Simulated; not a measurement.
The reference is AlN in the zinc blende structure (space group F-43m, No. 216; a = 4.403 Å).

(Cell as relaxed with PBE.)

Levels (PAW): PBE (420 eV, no spin-orbit coupling); PBEsol (420 eV, without spin-orbit coupling).

Each level relaxes its own structure.

```json
[
 {"base": "volume per atom", "PBE": "10.67 Å³", "PBEsol": "10.49 Å³"},
 {"base": "lattice parameter a", "PBE": "4.403 Å", "PBEsol": "4.378 Å"},
 {"base": "band gap", "PBE": "3.31 eV", "PBEsol": "3.19 eV"}
]
```

One thing is altered: holes 2.0×10^21 cm⁻³, on a uniform background at fixed cell.

```csv
quantity,PBE,PBEsol
gap between the host's bands,3.39 eV,3.27 eV
Fermi level relative to the doped band's edge (positive inside the band; to 0.05 eV),+0.05 eV,+0.05 eV
```

PBE's gap between the host's bands lies 0.12 eV above PBEsol's; the two agree on the Fermi level from band edge. Neither level is exact; PBEsol is the comparison here, not a measurement.

Charged cell with a jellium background: band edges are those of the host's band count, energies are not comparable with the neutral cell, and many-body gap narrowing is missing. No phonon test of stability was made. This is not the structure that AlN has at room temperature and ambient pressure.
